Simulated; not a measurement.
**CsSnBr3, response to strain**

Base system: CsSnBr3 in the cubic perovskite structure (space group Pm-3m, No. 221; a = 5.8962 Å). Axes: x, y, z lie along the cube axes.

Strains are applied to the cell and any free atomic positions relax; under biaxial strain the out-of-plane vector relaxes too.

Levels (PAW, earlier PAW set): PBE (420 eV, no SOC); PBEsol (420 eV, no SOC).

The base cell above is that of PBE; each level relaxes its own structures.

Notes on the quantities. pressure: mean of the normal stresses, compression positive.

```tsv
case	pressure, PBE	pressure, PBEsol
biaxial strain +4.27 %, plane normal [001], relaxed out of plane	-10.5 kbar	?
uniaxial strain ε_zz = −4.13 %	1.0 GPa	?
tensor shear ε_yz = +1.99 %	0.1 kbar	0.0 kbar
```

Question: Some entries are withheld; estimate them.

Answer: 
- biaxial strain +4.27 %, plane normal [001], relaxed out of plane, pressure, PBEsol: -12.6 kbar
- uniaxial strain ε_zz = −4.13 %, pressure, PBEsol: 1.1 GPa

The two levels differ by at most about 0.2 GPa. They put the cases in the same order.

The mesh was chosen for an insulator and is coarse for the gapless case. Stability against distortions was not tested. All final runs are without spin polarisation. Many cubic perovskites are stable only at high temperature; tilts and polar distortions were not tested.
